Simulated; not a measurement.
Start of a relaxation of zinc blende InP, (110) cell, strained to GaAs (held in plane at the lattice of GaAs) (the substrate's cell is 0.1 % off cubic on its mesh, so the two in-plane strains differ):

```yaml
crystal:
  lattice:
    - [4.06417, 0.00000, 0.00000]
    - [0.00000, 5.74176, 0.00000]
    - [0.00000, 0.00000, 4.31650]
  atoms:
    - { symbol: In, position: [0.00000, 0.00000, 0.00000] }
    - { symbol: P, position: [0.50000, 0.25000, 0.00000] }
    - { symbol: In, position: [0.50000, 0.50000, 0.50000] }
    - { symbol: P, position: [0.00000, 0.75000, 0.50000] }
```

Method: PBE (plane waves to 420 eV, PAW). Scalar-relativistic, without spin–orbit coupling. Its k-point mesh 8×6×7, Fermi–Dirac width 0.01 eV.

Held fixed: cell quantities a, b, angles; free forces relaxed under 0.01 eV/Å.

Problem. What does it relax into, and how much energy is released?

Solution. The energy falls by 0.035 eV, and the end has space group Imm2, which the start had and the run cannot lower.

```yaml
crystal:
  lattice:
    - [4.06417, 0.00000, 0.00000]
    - [0.00000, 5.74176, 0.00000]
    - [0.00000, 0.00000, 4.32985]
  atoms:
    - { symbol: In, position: [0.00000, 0.99408, 0.00000] }
    - { symbol: P, position: [0.50000, 0.25592, 0.00000] }
    - { symbol: In, position: [0.50000, 0.49408, 0.50000] }
    - { symbol: P, position: [0.00000, 0.75592, 0.50000] }
```
